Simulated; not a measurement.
Nb on the Ga site (Nb_Ga) in beta Ga2O3: one set of geometries, relaxed with PBE, evaluated (PAW, plane waves to 420 eV, 500 eV under r2SCAN) with PBE, r2SCAN.

Cell and caveats: 120-site cell; 2×2×2 shifted k-points; start: the Ga(2) site; energies good to tenths of an eV; flagged in the runs: a doubtful potential alignment, a host whose relaxation on this sampling wasn't shown to rest, a strain field that reaches the edge of the cell.

| quantity | PBE | r2SCAN |
|---|---|---|
| host gap (eV) | 2.01 | 2.65 |
| ε(+2/+1) above the VBM (eV) | not bound | 2.29 |
| carrier at charge +1 | electron in a host band | bound |

PBE narrows the gap by 0.64 eV against r2SCAN, the highest level run.

"Not bound" means that the carrier spreads over host band states in this cell; a shallow level, bound over tens of ångströms, can't be resolved here.

PBE loses the bound state where r2SCAN keeps it: ε(+2/+1) above the VBM (eV).

The program is a code for electronic structure.
